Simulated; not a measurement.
```xyz
32
Lattice="-5.6542 0.0016 -5.2707 5.6589 0.0056 -5.2757 0.0000 -6.5395 -5.2687" Properties=species:S:1:pos:R:3 pbc="T T T"
Zn     3.3044    -0.7615    -5.2980
Zn    -2.3464    -0.8276    -5.2264
Zn     2.3628    -5.7189    -7.9494
Li    -3.3129    -5.7403    -7.9103
Zn    -0.4501    -4.1061   -13.2238
Zn    -0.4835    -4.0993    -7.9230
Zn     0.4473    -2.4568    -5.2709
Zn     0.4805    -2.4330   -10.5382
Zn     0.5112    -5.7415   -10.5662
Zn     0.4636    -5.7150    -5.2236
Zn    -0.5083    -0.8099    -2.6523
Zn    -0.4428    -0.7845    -7.9312
Zn     2.3758    -2.4144    -7.9492
Zn    -3.2901    -2.4606    -7.9268
Zn     3.2811    -4.1101   -10.5666
Ga    -2.3551    -4.0836   -10.5266
O     -2.3666    -0.8107    -3.2698
O     -2.3551    -0.8178    -8.5539
O     -3.2426    -5.6344   -11.1662
O      2.3535    -5.7167   -11.1985
O     -0.5625    -4.0820   -11.1573
O     -0.4730    -4.0898    -5.9288
O      0.4729    -2.4589    -8.5438
O      0.4695    -2.4541    -3.2741
O      3.2979    -4.0756    -8.5484
O     -2.3472    -4.0697    -8.6601
O      2.4055    -2.5299    -5.8834
O     -3.3037    -2.4481    -5.9282
O      5.2065    -0.8078    -5.9179
O     -0.4684    -0.8224    -5.9193
O      0.4728    -5.7245    -8.5533
O      0.4795    -5.7100   -13.8135
```

Level of theory: PBE (plane waves to 420 eV, PAW). Spin–orbit coupling is left out; PBE gaps are too small against experiment. Its k-point mesh 4×4×4, Fermi–Dirac width 0.01 eV.

### Question
Give the composition and order of this alloy cell, and its volume, bond lengths and gap.

### Answer
A 32-atom cell of (Li,Zn)(Ga,Zn)O2 started in the beta-NaFeO2 type (Pna2_1) structure, site fractions Li 0.125, Zn 0.875, Ga 0.125, Zn 0.875, short-range order -0.14 in the first shell of the mixed sites (0 is random; the negative value shows no preference here, as the small cell holds only one Li and one Ga, each with only Zn around it on its own kind of site), space group P1 at the end.
| Item | Value |
|---|---|
| volume per atom | 12.20 Å³ |
| O–Zn bonds | 2.002 Å on average, from 1.945 to 2.070 (56) |
| Li–O bonds | 1.999 Å on average, from 1.969 to 2.070 (4) |
| Ga–O bonds | 1.891 Å on average, from 1.867 to 1.900 (4) |
| PBE gap over the mesh and a search of the zone | 0.93 eV |
